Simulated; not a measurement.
## Worked sum: formation energy of Li6SI2O (Fm-3m) from the elements

Subject: the formation energy of Li6SI2O (Fm-3m) from the elements. Reaction: S (Fddd) + 2 I (Cmce) + 6 Li (bcc) + 1/2 O2 (gas) → Li6SI2O (Fm-3m). A negative value means that the right-hand side lies lower. The value is per atom of the solid.

Li6SI2O (Fm-3m), 10 atoms in the cell; this is a structure built by hand that this text hasn't matched to a measured one. Conventional cell: a = 8.647 Å, b = 8.647 Å, c = 8.647 Å, α = 90.00°, β = 90.00°, γ = 90.00°.

Method: PAW, neutral cells at 0 K with nuclei at rest, on structures from PBE+D3(BJ). The program runs with its default PAW set. Larger cells are relaxed from a start prepared with the learned potential CHGNet, on a coarser mesh till forces fall under 0.03 eV/Å, which some starts already meet. Spin-orbit coupling is left out.

Total energies of the cells in eV, at zero smearing width. They compare only within one column; the weights balance every element.

```json
[
 {"cell": "Li6SI2O (Fm-3m)", "atoms": "10", "weight": "+32", "PBE+D3(BJ)": "-17737.56105"},
 {"cell": "S (Fddd)", "atoms": "32", "weight": "−1", "PBE+D3(BJ)": "-28872.18943"},
 {"cell": "I (Cmce)", "atoms": "4", "weight": "−16", "PBE+D3(BJ)": "-30052.80159"},
 {"cell": "Li (bcc)", "atoms": "1", "weight": "−192", "PBE+D3(BJ)": "-204.86466"},
 {"cell": "O2 (gas)", "atoms": "2", "weight": "−16", "PBE+D3(BJ)": "-1129.94420"}
]
```

PBE+D3(BJ): 32 × (-17737.56105) − (-28872.18943) − 16 × (-30052.80159) − 192 × (-204.86466) − 16 × (-1129.94420) = -471.816 eV; dividing by 320 atoms gives -1.47 eV/atom.

What follows from the PBE+D3(BJ) value: A formula unit of Li6SI2O has 10 atoms, so it forms with -1.4744 × 10 = -14.744 eV, or -1422.6 kJ/mol at 96.485 kJ/mol per eV.
